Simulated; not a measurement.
Step by step: formation energy of Sc2ZnN (P6₃/mmc) from the elements

We look at the formation energy of Sc2ZnN (P6₃/mmc) from the elements. Reaction: Zn (hcp) + 2 Sc (hcp) + 1/2 N2 (gas) → Sc2ZnN (P6₃/mmc). A negative value means that the right-hand side lies lower. The value is per atom of the solid.

Sc2ZnN (P6₃/mmc), 8 atoms in the cell; this is a structure built by hand that this text hasn't matched to a measured one. Conventional cell: a = b = 3.2125 Å, c = 14.3503 Å, α = β = 90.00°, γ = 120.00°.

Method: PAW, neutral cells at 0 K with nuclei at rest, on structures from PBE. The program runs with its default PAW set. Other levels take these structures. The lattices are those relaxed with PBE, so at other levels the solids can be strained, which adds to the spread. A dispersion term (D3(BJ), or D4 for r2SCAN) was computed beside these levels and is taken off wherever the name lacks it.

Total energies of the cells in eV, at zero smearing width. They compare only within one column; the weights balance every element.

```
cell              atoms  weight           PBE        PBEsol
----------------  -----  ------  ------------  ------------
Sc2ZnN (P6₃/mmc)      8      +1  -15957.45995  -15772.94199
Zn (hcp)              2      −1   -6638.06094   -6561.77650
Sc (hcp)              2      −2   -4271.62071   -4222.72423
N2 (gas)              2      −1    -768.02626    -756.94351
```

PBE: (-15957.45995) − (-6638.06094) − 2 × (-4271.62071) − (-768.02626) = -8.131 eV; dividing by 8 atoms gives -1.02 eV/atom.

PBEsol: (-15772.94199) − (-6561.77650) − 2 × (-4222.72423) − (-756.94351) = -8.774 eV; dividing by 8 atoms gives -1.10 eV/atom.

What follows from the PBE value: A formula unit of Sc2ZnN has 4 atoms, so it forms with -1.0164 × 4 = -4.066 eV, or -392.3 kJ/mol at 96.485 kJ/mol per eV.
